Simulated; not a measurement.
A one-dimensional C2S body, 6 atoms a period, off equilibrium:

```yaml
crystal:
  lattice:
    - [15.00000, 0.00000, 0.00000]
    - [0.00000, 11.50000, 0.00000]
    - [0.00000, 0.00000, 3.77632]
  atoms:
    - { symbol: C, position: [0.45747, 0.50000, 0.59572] }
    - { symbol: C, position: [0.54253, 0.50000, 0.73758] }
    - { symbol: S, position: [0.37933, 0.50000, 0.91664] }
    - { symbol: C, position: [0.54254, 0.50000, 0.09579] }
    - { symbol: C, position: [0.45747, 0.50000, 0.23756] }
    - { symbol: S, position: [0.62067, 0.50000, 0.41672] }
```

Method: PBE (plane waves to 420 eV, PAW). Mesh 1×1×80. No spin polarisation. Isolated but for its images some 11 Å away. A hypothetical model. Fermi–Dirac width 0.02 eV.

Question: What forces act on the atoms (eV/Å, in the order given)?

Answer: 
| atom | Fx | Fy | Fz |
|---|---|---|---|
| C1 | -0.388 | 0.000 | 1.291 |
| C2 | 0.386 | 0.000 | -1.278 |
| S3 | -2.428 | 0.000 | 0.000 |
| C4 | 0.382 | 0.000 | 1.276 |
| C5 | -0.384 | 0.000 | -1.285 |
| S6 | 2.431 | 0.000 | -0.003 |
